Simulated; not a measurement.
A structure of (GaN)7/(TiN)7 rock salt (110) superlattice on GaN (GaN held in this type, which need not be the stable form) off equilibrium:

```yaml
crystal:
  lattice:
    - [3.01810, 0.00000, 0.00000]
    - [0.00000, 4.26821, 0.00000]
    - [0.00000, 0.00000, 21.04258]
  atoms:
    - { symbol: Ga, position: [0.00000, 0.00000, 0.00000] }
    - { symbol: N, position: [0.00000, 0.50000, 0.00000] }
    - { symbol: Ga, position: [0.50000, 0.50000, 0.07171] }
    - { symbol: N, position: [0.50000, 0.00000, 0.07171] }
    - { symbol: Ga, position: [0.00000, 0.00000, 0.14343] }
    - { symbol: N, position: [0.00000, 0.50000, 0.14343] }
    - { symbol: Ga, position: [0.50000, 0.50000, 0.21514] }
    - { symbol: N, position: [0.50000, 0.00000, 0.21514] }
    - { symbol: Ga, position: [0.00000, 0.00000, 0.28686] }
    - { symbol: N, position: [0.00000, 0.50000, 0.28686] }
    - { symbol: Ga, position: [0.50000, 0.50000, 0.35857] }
    - { symbol: N, position: [0.50000, 0.00000, 0.35857] }
    - { symbol: Ga, position: [0.00000, 0.00000, 0.43028] }
    - { symbol: N, position: [0.00000, 0.50000, 0.43028] }
    - { symbol: Ti, position: [0.50000, 0.50000, 0.50171] }
    - { symbol: N, position: [0.50000, 0.00000, 0.50171] }
    - { symbol: Ti, position: [0.00000, 0.00000, 0.57286] }
    - { symbol: N, position: [0.00000, 0.50000, 0.57286] }
    - { symbol: Ti, position: [0.50000, 0.50000, 0.64400] }
    - { symbol: N, position: [0.50000, 0.00000, 0.64400] }
    - { symbol: Ti, position: [0.00000, 0.00000, 0.71514] }
    - { symbol: N, position: [0.00000, 0.50000, 0.71514] }
    - { symbol: Ti, position: [0.50000, 0.50000, 0.78629] }
    - { symbol: N, position: [0.50000, 0.00000, 0.78629] }
    - { symbol: Ti, position: [0.00000, 0.00000, 0.85743] }
    - { symbol: N, position: [0.00000, 0.50000, 0.85743] }
    - { symbol: Ti, position: [0.50000, 0.50000, 0.92857] }
    - { symbol: N, position: [0.50000, 0.00000, 0.92857] }
```

Level of theory: PBE (plane waves to 420 eV, PAW). Spin–orbit coupling is left out; the runs are not spin-polarised. Its k-point mesh 12×9×2, Fermi–Dirac width 0.05 eV.

Question: What forces act on the atoms (eV/Å, in the order given), and what is the pressure?

Answer: 
```
atom     Fx     Fy      Fz
----  -----  -----  ------
Ga1   0.000  0.000   0.436
N2    0.000  0.000   0.356
Ga3   0.000  0.000   0.331
N4    0.000  0.000  -0.343
Ga5   0.000  0.000   0.241
N6    0.000  0.000  -0.160
Ga7   0.000  0.000   0.000
N8    0.000  0.000   0.000
Ga9   0.000  0.000  -0.241
N10   0.000  0.000   0.160
Ga11  0.000  0.000  -0.331
N12   0.000  0.000   0.343
Ga13  0.000  0.000  -0.436
N14   0.000  0.000  -0.356
Ti15  0.000  0.000   1.735
N16   0.000  0.000  -0.798
Ti17  0.000  0.000   0.775
N18   0.000  0.000  -0.227
Ti19  0.000  0.000  -0.659
N20   0.000  0.000  -0.008
Ti21  0.000  0.000   0.000
N22   0.000  0.000   0.000
Ti23  0.000  0.000   0.659
N24   0.000  0.000   0.008
Ti25  0.000  0.000  -0.775
N26   0.000  0.000   0.227
Ti27  0.000  0.000  -1.735
N28   0.000  0.000   0.798
```

Pressure: 0.37 GPa.
